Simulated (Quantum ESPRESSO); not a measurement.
## Habitual settings against a tight run: Cr (P-1, 2 atoms in the cell)

Self-consistent single point.

```yaml
crystal:
  lattice:
    - [2.96890, 0.00000, 0.00000]
    - [0.00000, 2.96890, 0.00000]
    - [0.00000, 0.00000, 2.96890]
  atoms:
    - { symbol: Cr, position: [0.99423, 0.99682, 0.99897], spin: 3.0 }
    - { symbol: Cr, position: [0.50577, 0.50318, 0.50103], spin: 3.0 }
```
(The spins are starting values, not results.)

Level of theory: revPBE, SSSP 1.1.2 efficiency (PBE) pseudopotentials (plane waves; Quantum ESPRESSO 7.5).

Base settings: ecutwfc = 50 Ry; ecutrho = 400 Ry; occupations = smearing; smearing = methfessel-paxton; degauss = 0.0147 Ry; nspin = 2; input_dft = revpbe; potentials = {Cr: cr_pbe_v1.5.uspp.F.UPF}; K_POINTS = automatic 7 7 7 0 0 0; conv_thr = 1e-10 Ry; mixing_beta = 0.4.

Tight run (finer mesh or higher cutoff; not a proven limit): ecutwfc: 50 Ry → 70 Ry; ecutrho: 400 Ry → 560 Ry; conv_thr: 1e-10 Ry → 7.3e-11 Ry; K_POINTS: automatic 7 7 7 0 0 0 → automatic 10 10 10 0 0 0. It gave Fermi level (on the code's own zero) 16.87 eV; pressure -21.54 GPa; largest force (vector length) 0.121 eV/Å; size of the cell's spin moment 0.00 μB.

Quick runs, as changes from the base:
- A: the base itself
- B: ecutwfc: 50 Ry → 30 Ry; ecutrho: 400 Ry → 240 Ry; input_dft: revpbe → default; pseudopotentials: {Cr: cr_pbe_v1.5.uspp.F.UPF} → {Cr: cr_lda_v1.5.uspp.F.UPF}; K_POINTS: automatic 7 7 7 0 0 0 → automatic 3 3 3 1 1 1 [LDA (PZ)]
- C: ecutwfc: 50 Ry → 40 Ry; ecutrho: 400 Ry → 320 Ry; input_dft: revpbe → default; pseudopotentials: {Cr: cr_pbe_v1.5.uspp.F.UPF} → {Cr: cr_lda_v1.5.uspp.F.UPF}; K_POINTS: automatic 7 7 7 0 0 0 → automatic 6 6 6 0 0 0 [LDA (PZ)]
- D: smearing: methfessel-paxton → marzari-vanderbilt; degauss: 0.0147 Ry → 0.019992 Ry; input_dft: revpbe → default; pseudopotentials: {Cr: cr_pbe_v1.5.uspp.F.UPF} → {Cr: cr_lda_v1.5.uspp.F.UPF}; K_POINTS: automatic 7 7 7 0 0 0 → automatic 4 4 4 0 0 0 [LDA (PZ)]
- E: ecutwfc: 50 Ry → 30 Ry; ecutrho: 400 Ry → 240 Ry; smearing: methfessel-paxton → gaussian; degauss: 0.0147 Ry → 0.0099958 Ry; K_POINTS: automatic 7 7 7 0 0 0 → automatic 6 6 6 1 1 1

Energies are extrapolated to zero smearing width, which holds to low order in the width alone (under cold and Methfessel-Paxton smearing the free energy itself is taken).

Dashes: energy of B, C, D, another energy zero; time of B, under 30 s.

† marks runs with another functional, U, potentials or spin treatment: their distance from the tight run is not a convergence error alone.

The count of work is k-points × plane waves × bands × iterations; it is no time. Core times come from one kind of shared machine and are given to one figure; runs under 30 s give none.

The starting cell comes from a database of computed structures (which also holds hypothetical and non-ambient phases and stackings), without a prior relaxation at this level. Its atoms were displaced at random from the sites of space group no. 229. The starting moments vanished: the run ended non-magnetic, which need not be the lowest state. In the base run, with a pressure of about -21 GPa the cell is away from its equilibrium volume at this level.

| run | energy less tight (meV/atom) | pressure less tight (GPa) | largest miss in a force vector (eV/Å) | count of work / tight | core time / tight (rough) |
|---|---|---|---|---|---|
| A | 10.1 | 0.11 | 0.057 | 0.23 | 0.3 |
| B† | – | -20.02 | 0.105 | 0.0086 | – |
| C† | – | -16.19 | 0.021 | 0.084 | 0.10 |
| D† | – | -17.21 | 0.074 | 0.055 | 0.08 |
| E | 185.1 | -20.44 | 0.003 | 0.064 | 0.06 |

Among the runs at the tight run's level, the energy misses run from 10.1 to 185.1 meV/atom.

Left out of this page: 1 run of the series outside the window shown, repeating another row's setting, or not comparable.
